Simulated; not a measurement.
Start of a relaxation of (MgS)3/(ZnSe)5 zinc blende (110) superlattice on MgS (MgS held in this type, which need not be the stable form):

```
CELL_PARAMETERS angstrom
      4.02922     0.00000     0.00000
      0.00000     5.69814     0.00000
      0.00000     0.00000    16.23704
ATOMIC_POSITIONS crystal
  Mg 0.00000 0.00000 0.00000
  S  0.50000 0.25000 0.00000
  Mg 0.50000 0.50000 0.12407
  S  0.00000 0.75000 0.12407
  Mg 0.00000 0.00000 0.24815
  S  0.50000 0.25000 0.24815
  Zn 0.50000 0.50000 0.37296
  Se 0.00000 0.75000 0.37296
  Zn 0.00000 0.00000 0.49852
  Se 0.50000 0.25000 0.49852
  Zn 0.50000 0.50000 0.62408
  Se 0.00000 0.75000 0.62408
  Zn 0.00000 0.00000 0.74963
  Se 0.50000 0.25000 0.74963
  Zn 0.50000 0.50000 0.87518
  Se 0.00000 0.75000 0.87518
```

Level of theory: PBE (plane waves to 420 eV, PAW). Scalar-relativistic, without spin–orbit coupling. Its k-point mesh 6×4×2, Fermi–Dirac width 0.01 eV.

Held fixed: cell quantities a, b, angles; free forces relaxed under 0.02 eV/Å.

Question: What does it relax into, and how much energy is released?

Answer: The energy falls by 0.135 eV, and the end has space group Pmm2, which the start had and the run cannot lower.

```
CELL_PARAMETERS angstrom
      4.02922     0.00000     0.00000
      0.00000     5.69814     0.00000
      0.00000     0.00000    16.21262
ATOMIC_POSITIONS crystal
  Mg 0.00000 0.01774 0.00065
  S  0.50000 0.26540 0.99986
  Mg 0.50000 0.51916 0.12407
  S  0.00000 0.76719 0.12407
  Mg 0.00000 0.01774 0.24749
  S  0.50000 0.26540 0.24829
  Zn 0.50000 0.48895 0.37156
  Se 0.00000 0.74106 0.37415
  Zn 0.00000 0.98848 0.49920
  Se 0.50000 0.24096 0.49788
  Zn 0.50000 0.48847 0.62407
  Se 0.00000 0.73998 0.62407
  Zn 0.00000 0.98848 0.74895
  Se 0.50000 0.24096 0.75027
  Zn 0.50000 0.48895 0.87659
  Se 0.00000 0.74106 0.87400
```
